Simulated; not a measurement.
A periodic model of amorphous silicon oxynitride (Si₅₄O₄₈N₄₀): The frame is taken from the quench, at a set temperature of 300 K (mean kinetic temperature of the stretch 341 K), run with the CHGNet potential and a short-range wall. O and N atoms were pushed apart under 1.9 Å during the dynamics, to hinder bonds among them. The volume is set by the preparation, not predicted. It is a model cell: composition and starting density were chosen by hand, and all elements were melted together. The stretch lasted under a few ps.

```yaml
crystal:
  lattice:
    - [12.34813, 0.00000, 0.00000]
    - [0.00000, 12.34813, 0.00000]
    - [0.00000, 0.00000, 12.34813]
  atoms:
    - { symbol: Si, position: [0.16291, 0.33026, 0.86397] }
    - { symbol: Si, position: [0.49654, 0.78845, 0.47804] }
    - { symbol: Si, position: [0.39432, 0.50845, 0.19601] }
    - { symbol: Si, position: [0.59075, 0.45785, 0.71336] }
    - { symbol: Si, position: [0.27821, 0.10593, 0.90552] }
    - { symbol: Si, position: [0.69335, 0.80932, 0.45163] }
    - { symbol: Si, position: [0.16489, 0.96275, 0.80596] }
    - { symbol: Si, position: [0.75452, 0.88587, 0.68297] }
    - { symbol: Si, position: [0.96989, 0.92584, 0.95567] }
    - { symbol: Si, position: [0.56652, 0.29757, 0.88460] }
    - { symbol: Si, position: [0.86125, 0.47473, 0.21042] }
    - { symbol: Si, position: [0.59471, 0.37559, 0.47632] }
    - { symbol: Si, position: [0.43972, 0.43985, 0.56905] }
    - { symbol: Si, position: [0.62101, 0.45676, 0.07782] }
    - { symbol: Si, position: [0.51767, 0.86457, 0.71746] }
    - { symbol: Si, position: [0.23814, 0.18331, 0.66579] }
    - { symbol: Si, position: [0.08654, 0.38577, 0.65833] }
    - { symbol: Si, position: [0.35394, 0.70454, 0.80802] }
    - { symbol: Si, position: [0.79224, 0.56384, 0.85296] }
    - { symbol: Si, position: [0.84847, 0.14884, 0.99487] }
    - { symbol: Si, position: [0.41566, 0.19577, 0.47906] }
    - { symbol: Si, position: [0.96861, 0.93644, 0.70361] }
    - { symbol: Si, position: [0.95915, 0.70797, 0.73395] }
    - { symbol: Si, position: [0.08933, 0.71437, 0.48430] }
    - { symbol: Si, position: [0.03197, 0.09102, 0.11996] }
    - { symbol: Si, position: [0.17533, 0.89928, 0.05711] }
    - { symbol: Si, position: [0.71373, 0.31953, 0.33422] }
    - { symbol: Si, position: [0.91905, 0.86904, 0.47953] }
    - { symbol: Si, position: [0.39068, 0.45666, 0.83290] }
    - { symbol: Si, position: [0.32874, 0.62241, 0.41986] }
    - { symbol: Si, position: [0.18499, 0.76557, 0.64510] }
    - { symbol: Si, position: [0.84273, 0.14227, 0.73917] }
    - { symbol: Si, position: [0.64982, 0.11661, 0.16007] }
    - { symbol: Si, position: [0.28169, 0.28429, 0.28266] }
    - { symbol: Si, position: [0.80841, 0.75283, 0.05364] }
    - { symbol: Si, position: [0.87529, 0.71833, 0.29697] }
    - { symbol: Si, position: [0.23778, 0.51108, 0.01436] }
    - { symbol: Si, position: [0.06233, 0.45740, 0.02817] }
    - { symbol: Si, position: [0.77928, 0.30832, 0.15850] }
    - { symbol: Si, position: [0.99020, 0.05599, 0.35213] }
    - { symbol: Si, position: [0.18578, 0.16557, 0.41516] }
    - { symbol: Si, position: [0.72430, 0.93279, 0.02022] }
    - { symbol: Si, position: [0.20059, 0.25950, 0.07557] }
    - { symbol: Si, position: [0.60171, 0.02391, 0.39870] }
    - { symbol: Si, position: [0.02626, 0.07886, 0.56254] }
    - { symbol: Si, position: [0.11917, 0.71534, 0.94027] }
    - { symbol: Si, position: [0.92539, 0.33908, 0.82727] }
    - { symbol: Si, position: [0.56503, 0.61360, 0.88968] }
    - { symbol: Si, position: [0.57448, 0.81125, 0.00388] }
    - { symbol: Si, position: [0.33495, 0.72359, 0.04282] }
    - { symbol: Si, position: [0.61451, 0.08349, 0.75114] }
    - { symbol: Si, position: [0.52785, 0.07497, 0.96494] }
    - { symbol: Si, position: [0.70131, 0.17860, 0.55672] }
    - { symbol: Si, position: [0.19784, 0.50583, 0.54002] }
    - { symbol: O, position: [0.80725, 0.20915, 0.63025] }
    - { symbol: O, position: [0.35718, 0.59383, 0.29427] }
    - { symbol: O, position: [0.38640, 0.73956, 0.42589] }
    - { symbol: O, position: [0.28971, 0.22395, 0.16341] }
    - { symbol: O, position: [0.26714, 0.44995, 0.88048] }
    - { symbol: O, position: [0.96845, 0.47389, 0.12009] }
    - { symbol: O, position: [0.62244, 0.33730, 0.00107] }
    - { symbol: O, position: [0.04709, 0.69817, 0.83155] }
    - { symbol: O, position: [0.08435, 0.21105, 0.11117] }
    - { symbol: O, position: [0.95648, 0.09946, 0.23054] }
    - { symbol: O, position: [0.87150, 0.58185, 0.28533] }
    - { symbol: O, position: [0.88158, 0.73578, 0.16789] }
    - { symbol: O, position: [0.51236, 0.99883, 0.74353] }
    - { symbol: O, position: [0.51478, 0.46516, 0.16572] }
    - { symbol: O, position: [0.50292, 0.10757, 0.43778] }
    - { symbol: O, position: [0.86635, 0.61937, 0.75727] }
    - { symbol: O, position: [0.70234, 0.06867, 0.48042] }
    - { symbol: O, position: [0.15774, 0.50787, 0.66975] }
    - { symbol: O, position: [0.39893, 0.08743, 0.94947] }
    - { symbol: O, position: [0.22451, 0.97134, 0.94285] }
    - { symbol: O, position: [0.60011, 0.17049, 0.65002] }
    - { symbol: O, position: [0.96420, 0.13443, 0.45887] }
    - { symbol: O, position: [0.27788, 0.67705, 0.69414] }
    - { symbol: O, position: [0.12459, 0.05626, 0.36695] }
    - { symbol: O, position: [0.20651, 0.87077, 0.72455] }
    - { symbol: O, position: [0.45619, 0.83369, 0.59801] }
    - { symbol: O, position: [0.13396, 0.38894, 0.52031] }
    - { symbol: O, position: [0.90895, 0.94876, 0.37155] }
    - { symbol: O, position: [0.26108, 0.81973, 0.11432] }
    - { symbol: O, position: [0.62789, 0.41984, 0.35212] }
    - { symbol: O, position: [0.79688, 0.64251, 0.96968] }
    - { symbol: O, position: [0.44234, 0.35089, 0.89312] }
    - { symbol: O, position: [0.13189, 0.99437, 0.13385] }
    - { symbol: O, position: [0.61642, 0.34667, 0.77463] }
    - { symbol: O, position: [0.15452, 0.27292, 0.32429] }
    - { symbol: O, position: [0.84891, 0.44509, 0.86586] }
    - { symbol: O, position: [0.63303, 0.04261, 0.26658] }
    - { symbol: O, position: [0.58648, 0.56009, 0.00381] }
    - { symbol: O, position: [0.59114, 0.73742, 0.89735] }
    - { symbol: O, position: [0.85921, 0.25606, 0.06850] }
    - { symbol: O, position: [0.60997, 0.71056, 0.47999] }
    - { symbol: O, position: [0.42346, 0.81447, 0.80372] }
    - { symbol: O, position: [0.53752, 0.12086, 0.08940] }
    - { symbol: O, position: [0.77049, 0.77984, 0.33862] }
    - { symbol: O, position: [0.45377, 0.77349, 0.04698] }
    - { symbol: O, position: [0.35896, 0.18251, 0.60898] }
    - { symbol: O, position: [0.19233, 0.80301, 0.51765] }
    - { symbol: O, position: [0.33695, 0.40196, 0.25349] }
    - { symbol: N, position: [0.23818, 0.07463, 0.77345] }
    - { symbol: N, position: [0.64610, 0.82047, 0.72065] }
    - { symbol: N, position: [0.74542, 0.44718, 0.13290] }
    - { symbol: N, position: [0.68634, 0.80767, 0.08913] }
    - { symbol: N, position: [0.68255, 0.23948, 0.21753] }
    - { symbol: N, position: [0.18625, 0.30420, 0.72742] }
    - { symbol: N, position: [0.59192, 0.94259, 0.96961] }
    - { symbol: N, position: [0.00799, 0.93590, 0.56462] }
    - { symbol: N, position: [0.59393, 0.46706, 0.57503] }
    - { symbol: N, position: [0.31608, 0.20089, 0.38512] }
    - { symbol: N, position: [0.58141, 0.88627, 0.41572] }
    - { symbol: N, position: [0.03751, 0.93816, 0.83218] }
    - { symbol: N, position: [0.96658, 0.35298, 0.70080] }
    - { symbol: N, position: [0.46751, 0.32165, 0.49562] }
    - { symbol: N, position: [0.22099, 0.22261, 0.94134] }
    - { symbol: N, position: [0.43818, 0.44224, 0.70535] }
    - { symbol: N, position: [0.84345, 0.87443, 0.97121] }
    - { symbol: N, position: [0.33755, 0.58199, 0.07879] }
    - { symbol: N, position: [0.65532, 0.55399, 0.79702] }
    - { symbol: N, position: [0.85509, 0.20892, 0.85860] }
    - { symbol: N, position: [0.25894, 0.72538, 0.91755] }
    - { symbol: N, position: [0.68919, 0.27703, 0.46257] }
    - { symbol: N, position: [0.79138, 0.86155, 0.53954] }
    - { symbol: N, position: [0.74760, 0.07102, 0.06096] }
    - { symbol: N, position: [0.12224, 0.58338, 0.00291] }
    - { symbol: N, position: [0.97265, 0.75312, 0.40923] }
    - { symbol: N, position: [0.18881, 0.39764, 0.06625] }
    - { symbol: N, position: [0.95692, 0.05926, 0.01442] }
    - { symbol: N, position: [0.58088, 0.15856, 0.87348] }
    - { symbol: N, position: [0.06723, 0.83185, 0.00803] }
    - { symbol: N, position: [0.15761, 0.13346, 0.56253] }
    - { symbol: N, position: [0.05771, 0.70604, 0.63132] }
    - { symbol: N, position: [0.88266, 0.83255, 0.71971] }
    - { symbol: N, position: [0.84307, 0.35225, 0.27754] }
    - { symbol: N, position: [0.74413, 0.02970, 0.74133] }
    - { symbol: N, position: [0.95388, 0.07483, 0.69185] }
    - { symbol: N, position: [0.42481, 0.59255, 0.86258] }
    - { symbol: N, position: [0.34361, 0.51156, 0.50845] }
    - { symbol: N, position: [0.17824, 0.61161, 0.44947] }
    - { symbol: N, position: [0.03753, 0.37460, 0.91733] }
```

These are PBE, scalar-relativistic without spin-orbit coupling (plane waves to 420 eV, PAW) values and carry that method's errors. Sampling: the zone centre alone; Fermi-Dirac width 0.02 eV; no spin polarisation.

Problem. What static pressure (without the ions' kinetic part) does the frame have on this sampling and cutoff?

Solution. -1.05 GPa

Problem. Which atoms bear the largest forces, and how large is the r.m.s. force component?

Solution. Si38 (3.33 eV/Å along [-0.92, 0.00, 0.39]), Si37 (3.30 eV/Å along [0.80, 0.55, -0.24]), O66 (3.28 eV/Å along [0.02, 0.38, -0.92]), Si32 (3.05 eV/Å along [-0.09, -0.81, -0.58]), Si36 (3.04 eV/Å along [0.46, -0.71, 0.54]), Si30 (2.88 eV/Å along [-0.82, -0.56, -0.11]), Si17 (2.81 eV/Å along [0.76, 0.18, -0.63]), Si48 (2.72 eV/Å along [-0.20, -0.52, -0.83]). The r.m.s. component is 0.93 eV/Å.
